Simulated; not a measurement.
Consider this model of amorphous Si$_{24}$O$_{50}$Zr.

```
CELL_PARAMETERS angstrom
      9.66838     0.29141    -0.42381
      0.29141    10.70031     0.19055
     -0.42381     0.19055    10.77062
ATOMIC_POSITIONS crystal
  Si 0.47937 0.34668 0.90949
  Si 0.11610 0.69201 0.95081
  Si 0.00975 0.02412 0.20326
  Si 0.24894 0.62821 0.72225
  Si 0.39103 0.43788 0.31841
  Si 0.64796 0.25563 0.68161
  Si 0.80868 0.48961 0.22757
  Si 0.89973 0.34777 0.81774
  Si 0.18941 0.96966 0.98441
  Si 0.11951 0.87110 0.71880
  Si 0.57501 0.00565 0.56014
  Si 0.25270 0.67210 0.23514
  Si 0.17977 0.25364 0.90658
  Si 0.84787 0.84654 0.59849
  Si 0.82848 0.63843 0.81805
  Si 0.50150 0.86986 0.00523
  Si 0.59573 0.59368 0.99731
  Si 0.51062 0.20684 0.17103
  Si 0.41652 0.85290 0.72747
  Si 0.17842 0.52376 0.46765
  Si 0.66074 0.44840 0.45254
  Si 0.97769 0.29939 0.09164
  Si 0.88291 0.61599 0.44845
  Si 0.68994 0.98239 0.20350
  O  0.15618 0.69795 0.09754
  O  0.74275 0.40114 0.33270
  O  0.50591 0.50787 0.40689
  O  0.33599 0.53985 0.20657
  O  0.94574 0.41839 0.17749
  O  0.97220 0.93374 0.66315
  O  0.80737 0.74910 0.70925
  O  0.06172 0.30857 0.79944
  O  0.87129 0.32105 0.96419
  O  0.01533 0.51636 0.49311
  O  0.53509 0.26109 0.03120
  O  0.20806 0.59803 0.86746
  O  0.17465 0.64156 0.36408
  O  0.95330 0.67569 0.92109
  O  0.13524 0.29681 0.04321
  O  0.59484 0.11648 0.66034
  O  0.26336 0.93315 0.69464
  O  0.51453 0.87879 0.61964
  O  0.73275 0.95106 0.53702
  O  0.86661 0.49624 0.77498
  O  0.86172 0.95815 0.22472
  O  0.13727 0.84855 0.88336
  O  0.34205 0.91584 0.04246
  O  0.25771 0.53027 0.61162
  O  0.68719 0.63984 0.88643
  O  0.96096 0.17247 0.17163
  O  0.12009 0.72893 0.67293
  O  0.45881 0.05189 0.45017
  O  0.33815 0.79018 0.26912
  O  0.63426 0.94415 0.05794
  O  0.56110 0.32342 0.78605
  O  0.26136 0.40719 0.40416
  O  0.63810 0.33401 0.54931
  O  0.46705 0.31900 0.26128
  O  0.14720 0.00338 0.29881
  O  0.49051 0.89844 0.85555
  O  0.51178 0.71951 0.03914
  O  0.06211 0.96977 0.06932
  O  0.58294 0.91088 0.28378
  O  0.48849 0.49396 0.94152
  O  0.75014 0.55997 0.51297
  O  0.38598 0.11211 0.17351
  O  0.90134 0.75962 0.48872
  O  0.81085 0.25308 0.73381
  O  0.66026 0.13508 0.21705
  O  0.32002 0.31419 0.87188
  O  0.19218 0.09842 0.90163
  O  0.69328 0.52760 0.11309
  O  0.85635 0.61615 0.29628
  O  0.39054 0.70344 0.73632
  Zr 0.37136 0.97161 0.29917
```

Methods: PBE, scalar-relativistic without spin-orbit coupling; r2SCAN, scalar-relativistic without spin-orbit coupling; HSE06, scalar-relativistic without spin-orbit coupling. Neutral PBE cell, which sets geometry, pressure and energy: sampling: a 2×2×2 Γ-centred mesh; Fermi-Dirac width 0.02 eV; no spin polarisation. Exact exchange is cut at the faces of this 10 Å cell, which leaves hybrid gaps a finite-size error.

A CHGNet melt-quench gave the starting glass, which DFT then relaxed. O atoms were pushed apart under 1.9 Å during the dynamics, to hinder bonds among them. The hot cell started wider than the set density and was brought back towards it in steps. It is the lowest in DFT energy of 2 quenches. It is a model cell: composition and starting density were chosen by hand, and all elements were melted together. No dispersion term was used. Its density started from a set value of 2.31 and ended at 2.34 g/cm³. Cooling (nominally 320 K/ps over its main leg) ran many orders faster than in experiment, which tends to leave more defects and strain. A cell of this size samples the disorder only roughly. Volume and shape were free in the relaxation.

Q: Give the pressure, the energy against reference phases and the spacing of the highest filled and lowest empty levels.

A: 
| Item | Value |
|---|---|
| Pressure on a 2×2×2 Γ-centred mesh | 0.05 GPa |
| Largest force and stress component on that mesh (the relaxation ran on the zone centre alone) | 0.09 eV/Å and 0.1 GPa |
| Energy relative to alpha cristobalite + ZrSiO4 (I4_1/amd) (lowest mix at this level among the phases computed, not always the ambient ones) | 0.115 eV/atom |
| Level gap on a 2×2×2 Γ-centred mesh (PBE) | 4.01 eV |
| Level gap at the zone centre (PBE) | 4.00 eV |
| Level gap at the zone centre (r2SCAN) | 4.63 eV |
| Level gap at the zone centre (HSE06) | 5.74 eV |
| Distance between the nearest levels spread over more than a fifth of the atoms or a third of the atoms of their main element (six at least) (PBE, zone centre) | 5.25 eV |

Q: At PBE and the zone centre, how localised are the states just below and above the Fermi level (participation number: the atoms over which a state spreads)?

A: The highest filled state is spread over 2.5 atoms' worth, largest on O63, with weights by element (charge in smoothed Voronoi cells) O 0.96, Si 0.04, Zr 0.01. The lowest empty state is spread over 43.3 atoms' worth, largest on Si2, with weights by element (charge in smoothed Voronoi cells) O 0.66, Si 0.32, Zr 0.02.

At PBE the levels at the filled edge of the gap are localised (band-tail or defect states), and the nearest spread-out levels lie 5.2 eV apart at the zone centre.

Neighbours within Si-Si 2.60 Å, Si-O 1.98 Å, Si-Zr 2.93 Å, O-O 1.58 Å, O-Zr 2.65 Å, Zr-Zr 3.41 Å count as bonded. Two cations that share two anions don't count as bonded, nor two that share one unless they lie closer than Si-Si 2.38 Å, Si-Zr 2.85 Å, Zr-Zr 3.32 Å.

Added carriers, by PBE, scalar-relativistic without spin-orbit coupling on the zone centre alone. Charged cells keep the cell fixed and stand in a uniform background, with no image correction, at a width of 0.01 eV; where the count is odd the moment is locked at 1 μB, unless the neutral cell bore moments. Each starts from the undistorted neutral geometry alone. PBE's self-interaction favours spread-out carriers, so it can miss traps that a hybrid finds.

Q: What happens at PBE when the cell takes an extra electron and the atoms relax?

A: Relaxation lowers the charged cell by 0.97 eV. The largest moves are O46 0.87 Å, O25 0.55 Å, O41 0.55 Å, O71 0.46 Å. The level that holds the added charge spreads over 3.7 atoms' worth, most on Si2 (weight 0.49): a localised (trapped) carrier, which neighbours of that atom can share. Bonds broken: Si2-O46. Made neutral again at that geometry, the cell lies +2.21 eV from the neutral start (a closed shell was imposed there, with levels 0.23 eV apart, so this is an upper bound).

Q: What happens at PBE when the cell takes a hole and the atoms relax?

A: Relaxation lowers the charged cell by 0.51 eV. The largest moves are O54 0.24 Å, O52 0.24 Å, Zr75 0.23 Å, O59 0.16 Å. The level that was emptied spreads over 2.4 atoms' worth, most on O63 (weight 0.61): a localised (trapped) carrier, which neighbours of that atom can share. No bond crosses its cut-off with a change of over 0.15 Å (metal-metal contacts aside). Made neutral again at that geometry, the cell lies +1.08 eV from the neutral start.
